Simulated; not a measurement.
We look at the formation energy of V_Al in Al (fcc, Fm-3m). Reaction: 107 Al (fcc) → cell A.

A: a supercell of 108 sites of Al (fcc, Fm-3m) with one empty Al site amid 12 Al; spin state with PBE: run without spin.

Setting: static, neutral cells (PAW) whose structures rest at the PBE level. The program runs with its PAW set soft_1. Other levels take these structures. The lattices are those relaxed with PBE, so at other levels the solids can be strained, which adds to the spread. Larger cells are relaxed from a start prepared with the learned potential CHGNet, on a coarser mesh till forces fall under 0.03 eV/Å, which some starts already meet. A dispersion term (D3(BJ), or D4 for r2SCAN) was computed beside these levels and is taken off wherever the name lacks it. Space groups of crystals are read within 0.01 Å. Mesh and cell size may move defect energies by 0.1 eV or more. Cell A has symmetry Pm-3m within 0.02 Å and got no random move, so less symmetric positions, which may lie lower, weren't tried.

Measured vacancy formation enthalpy: 0.66 eV (as tabulated in arXiv:2112.11585). It comes from high temperatures and an isolated vacancy, so it sets the scale and ranks no level.

### Question
What do the levels (PBE, LDA, PBEsol, RPBE, r2SCAN) give beside the measured value?

### Answer
| Method | computed (eV) | computed less measured |
|---|---|---|
| PBE | 0.65 | -0.01 |
| LDA | 0.81 | 0.15 |
| PBEsol | 0.80 | 0.14 |
| RPBE | 0.58 | -0.08 |
| r2SCAN | 0.78 | 0.12 |

The levels shown span 0.23 eV, from RPBE (0.58) to LDA (0.81).
